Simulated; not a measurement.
Starting structure for F on the 1x1 (0001) surface of hcp Ru, one in a 2x2 cell, started at the site 'hollow Ru-Ru-Ru over Ru at depth 2.1 Å'.

```
CELL_PARAMETERS angstrom
      5.44280     0.00000     0.00000
     -2.72140     4.71360     0.00000
      0.00000     0.00000    25.50000
ATOMIC_POSITIONS crystal
  Ru 0.33333 0.16667 0.37633
  Ru 0.33333 0.66667 0.37633
  Ru 0.83333 0.16667 0.37633
  Ru 0.83333 0.66667 0.37633
  Ru 0.16667 0.33333 0.45766
  Ru 0.16667 0.83333 0.45766
  Ru 0.66667 0.33333 0.45766
  Ru 0.66667 0.83333 0.45766
  Ru 0.33333 0.16667 0.54234
  Ru 0.33333 0.66667 0.54234
  Ru 0.83333 0.16667 0.54234
  Ru 0.83333 0.66667 0.54234
  Ru 0.16667 0.33333 0.62367
  Ru 0.16667 0.83333 0.62367
  Ru 0.66667 0.33333 0.62367
  Ru 0.66667 0.83333 0.62367
  F  0.33333 0.16667 0.67700
```

Calculation: PBE (plane waves to 420 eV, PAW).

Set-up: 17 atoms, 6.3 Å thick at the start under the adsorbate (thin: gaps and levels are the slab's own); mesh 6x6x1; 0.1 eV smearing; dipole correction on; 8 atoms held, the rest relaxed; symmetry of the start imposed; no spin, no spin-orbit, no U, no dispersion correction. Held atoms (counted from 1): 1, 2, 3, 4, 5, 6, 7, 8.

Task: Which atoms move most when this structure relaxes, how far, and what energy is gained?

Result: the energy falls by 0.44 eV. At the end it is bonded to 3 Ru. In PBE this state lies 0.09 eV over the lowest of the starts that converged ('bridge Ru-Ru (span 2.7 Å)'). Moves over a fifth of the largest (Å, atoms counted from 1):

```
atom    Δx    Δy    Δz
----  ----  ----  ----
F17   0.00  0.00  0.33
```

Path of the relaxation:

```csv
step,E − E_final (eV),largest force component (eV/Å)
1,0.443,2.936
2,0.129,1.296
3,0.012,0.226
4,0.012,0.242
5,0.000,0.027
6,0.000,0.027
```
